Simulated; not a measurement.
Given:

```yaml
crystal:
  lattice:
    - [0.00000, 2.83273, 2.83273]
    - [2.83273, 0.00000, 2.83273]
    - [2.83273, 2.83273, 0.00000]
  atoms:
    - { symbol: Se, position: [0.75000, 0.75000, 0.75000] }
    - { symbol: Zn, position: [0.00000, 0.00000, 0.00000] }
```

No spin polarisation.

0.227 electrons added to each cell, a density of 5.0×10^21 cm⁻³, with a uniform compensating background at fixed cell and a 300 K Fermi–Dirac width.

The values are results of r2SCAN, PAW, 500 eV (no SOC), not measurements. Γ-centred 23×23×23 mesh, Fermi–Dirac width 0.0259 eV.

Predict the gap between the host's bands, Fermi level from band edge and gap character.


* **Gap between the host's bands**: 1.78 eV
* **Fermi level relative to the doped band's edge (positive inside the band; to 0.05 eV)**: +1.70 eV
* **Gap character**: direct at Γ

Carriers are added with a uniform compensating background; total energy and stress of such cells depend on the potential's zero and are not compared. No symmetry-breaking start was tried, so stability is untested.
